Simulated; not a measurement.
Consider SnS$_{2}$ in the CdI2 type structure (space group P-3m1, No. 164; layered, stacked along the Cartesian z axis).

```yaml
crystal:
  lattice:
    - [3.62596, 0.00000, 0.00000]
    - [-1.81298, 3.14018, 0.00000]
    - [0.00000, 0.00000, 5.57353]
  atoms:
    - { symbol: Sn, position: [0.00000, 0.00000, 0.00000] }
    - { symbol: S, position: [0.33333, 0.66667, 0.26441] }
    - { symbol: S, position: [0.66667, 0.33333, 0.73559] }
```

Cartesian axes are those of the cell as printed.

Method: plane-wave PAW DFT at the PBEsol-D3(BJ) level (unnamed code 420 eV), spin-orbit coupling left out, earlier PAW set.

Base values:

| Item | Result |
|---|---|
| Gap character | indirect, K–Γ (87 % along) → k = (0, 0.455, 1/3) in the run's primitive reciprocal basis |
| Pressure | 0.0 kbar |
| Width of the top valence band | 2.13 eV |

Modification: compressive biaxial strain of 4.92 % in the plane normal to [001], as in epitaxy on a mismatched substrate; the out-of-plane cell vector and the atoms relax.

### Question
Estimate the effect on the gap character.

### Answer
The gap stays indirect. The valence-band maximum moves from the K–Γ line (87 % along) to k = (0, 0.091, 0.167), off the plane k_z = 0. The conduction-band minimum stays at a symmetry-equivalent point: it reads (0, 0.455, -1/3) in the strained run's reciprocal basis only because that run's in-plane cell vectors are chosen differently.

### Question
Predict the new pressure.

### Answer
The pressure (mean of the normal stresses, compression positive) goes from zero to 63.5 kbar.

### Question
Predict the new width of the top valence band.

### Answer
The width of the top valence band rises by 0.14 eV (2.13 eV → 2.27 eV).

### Question
Estimate the effect on the ratio −ε⊥/ε∥.

### Answer
The ratio −ε⊥/ε∥ amounts to 0.83.

No phonon test of stability was made.
